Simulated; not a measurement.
AlN: isotropic strain +2.31 %

The parent structure is AlN in the wurtzite structure (space group P6_3mc, No. 186; a = 3.107 Å, c = 4.978 Å).

The change: every lattice vector is stretched by 2.31 %, atoms relaxed at fixed cell.

The values are results of r2SCAN (PAW, no SOC), earlier PAW set, not measurements. Γ-centred 12×12×7 mesh, Fermi–Dirac width 0.05 eV.

- Volume per atom: 11.14 Å³ (base 10.40 Å³)
- Space group: P6_3mc (No. 186) (base P6_3mc (No. 186))
- Shortest interatomic distance: 193.2 pm (base 188.8 pm)
- Energy relative to the base (free energy F): +31 meV/atom
- Pressure (mean of the normal stresses, compression positive): -12.65 GPa (base 0.01 GPa)
- Band gap: 4.26 eV (base 4.87 eV)
- Gap character: direct at Γ (base direct at Γ)
- Mean gap deformation potential ΔEg/Δln V: -8.9 eV
- Electron mass (principal values): 0.27, 0.28, 0.28 mₑ (at Γ) (base 0.30, 0.31, 0.31 mₑ (at Γ))
- Valence-band top at Γ (three highest levels, from the VBM): 0.00, -0.20, -0.20 eV (base 0.00, -0.22, -0.22 eV)

Cost of the whole job for the changed cell (relaxation, final SCF and bands): roughly 90 core-seconds.

Masses are band curvatures over ±0.01 Å⁻¹ around the edge. No phonon test of stability was made.
